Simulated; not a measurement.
An input (Kohn–Sham DFT with the LDA functional, run with PAW and 420 eV plane waves, no spin-orbit coupling):

Input:
```yaml
crystal:
  lattice:
    - [4.0741121206, 0, 0]
    - [-2.0370560603, 3.5282845943, 0]
    - [0, 0, 6.5969289012]
  atoms:
    - { symbol: Cd, position: [0.3333333333, 0.6666666667, 0.0003818239] }
    - { symbol: Cd, position: [0.6666666667, 0.3333333333, 0.5003818239] }
    - { symbol: S, position: [0.3333333333, 0.6666666667, 0.3766181761] }
    - { symbol: S, position: [0.6666666667, 0.3333333333, 0.8766181761] }
basis: { ecutwfc: 420, ecutrho_ratio: 4, xc_grid: 2, fft_grid_basis: typed }
kpoints: { mp_grid: { grid: [9, 9, 5] } }
hamiltonian:
  xc: lda
  dispersion: none
  pseudopotentials: { kind: paw }
scf: { occupations: { method: fermi_dirac, width: 0.05 }, convergence: { dr2_threshold: 0.0000000004 } }
relax: { f_tol: 0.005, max_steps: 50 }
output: { forces: true, stress: true }
checkpoint: { write: state.ck, write_every: 1000 }
```

### Question
Which symmetry and how many k-points will the program report, and about how many plane waves at Γ?

### Answer
Space group P63mc (ITA 186) with 12 operations, k-points 36 of 405, and 1811 plane waves at Γ.

### Question
And the final pressure?

### Answer
0.415 GPa (compression positive).

The cells carry an imposed strain or load. Stability against distortions was not tested. The cell was made from CdS in the wurtzite structure (space group P6_3mc, No. 186) by this change: uniaxial strain ε_zz = −0.60 %.
